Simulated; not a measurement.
Start from Ag in the fcc (Cu type) structure (space group Fm-3m, No. 225; a = 4.148 Å; relaxed with 0.1 eV smearing). Axes: x, y, z lie along the cube axes.

Method: PBE, PAW, 420 eV (no spin-orbit coupling).

One thing is altered: tensor shear ε_xy = +1.14 % (engineering shear γ = 0.0228), atoms relaxed at fixed cell.

### Question
Predict the stress tensor and what it implies for the stiffness.

### Answer
Stress of the strained cell less that of the base (GPa, compression positive):
```
    0.1    -0.9     0.0
   -0.9     0.1     0.0
    0.0     0.0     0.0
```

Then −Δσ/γ with γ = 2ε = 0.0228 gives relaxed-ion elastic constants: C66 ≈ 39 GPa.

Whether these cells are dynamically stable was not tested.
